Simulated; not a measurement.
Consider CaF2 in the fluorite structure (space group Fm-3m, No. 225; a = 5.511 Å). Axes: x, y, z lie along the cube axes.

Level of theory: plane-wave PAW DFT at the PBE level (unnamed code 420 eV), no SOC.

For the base:

- Band gap: 7.14 eV
- Smallest direct gap: 7.39 eV

It is then changed as follows: a free-standing slab of 1 layer (3 atoms, 3 a layer) is cut normal to [111], with 15 Å of vacuum and the in-plane cell held at bulk.

What happens to the band gap?

The band gap shrinks by 0.96 eV, from 7.14 eV to 6.18 eV.

What happens to the smallest direct gap?

The smallest direct gap shrinks by 1.046 eV, from 7.39 eV to 6.35 eV.

No phonon test of stability was made.
